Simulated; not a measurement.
Start from PbTe in the zinc blende structure (space group F-43m, No. 216; a = 7.284 Å; a hypothetical phase, not in the database extracts checked).

The other end (x = 1) is PbSe in the zinc blende structure (space group F-43m, No. 216; a hypothetical phase, not in the database extracts checked): 40.10 Å³/atom, gap 0.79 eV; this end may not be an ambient phase.

Computed with r2SCAN/PAW, scalar-relativistic without spin-orbit coupling.

Base values:

- Band gap: 0.75 eV

Perturbation: a fraction x = 0.25 of the Te sites is given to Se, ordered in a cell of 8 atoms (starting symmetry P-43m) and fully relaxed.

Tabulated Pauling electronegativity and covalent radius: Te 2.10, 1.38 Å; Se 2.55, 1.20 Å.

Starting cell:

```yaml
crystal:
  lattice:
    - [-7.17970, 0.00000, 0.00000]
    - [0.00000, -7.17970, 0.00000]
    - [0.00000, 0.00000, 7.17970]
  atoms:
    - { symbol: Te, position: [0.25000, 0.25000, 0.75000] }
    - { symbol: Te, position: [0.75000, 0.25000, 0.25000] }
    - { symbol: Se, position: [0.25000, 0.75000, 0.25000] }
    - { symbol: Te, position: [0.75000, 0.75000, 0.75000] }
    - { symbol: Pb, position: [0.00000, 0.00000, 0.00000] }
    - { symbol: Pb, position: [0.50000, 0.00000, 0.50000] }
    - { symbol: Pb, position: [0.00000, 0.50000, 0.50000] }
    - { symbol: Pb, position: [0.50000, 0.50000, 0.00000] }
```

Question: Estimate the effect on the electron mass, hole mass, band gap, gap character and mean first-shell distances.

Answer: The electron mass (degenerate bands, along [100]) comes out as 0.32, 0.76 mₑ (at Γ); the hole mass (degenerate bands, along [100]) is 0.46, 0.52 mₑ (at X); the band gap decreases by 0.10 eV (0.75 eV → 0.65 eV); the gap character (in this cell's own zone, which can be folded) amounts to indirect, X → Γ; the mean first-shell distances amounts to Te–Pb 3.153 Å (end compound 3.154 Å), Se–Pb 2.967 Å (end compound 2.964 Å).

These are small ordered cells, not random alloys; other orderings at the same x differ. With Pb and Te present, leaving out spin-orbit coupling can change the band edges. Masses are band curvatures over ±0.01 Å⁻¹ around the edge. No phonon test of stability was made. Labels are those of the standard path for the cell's own space group.
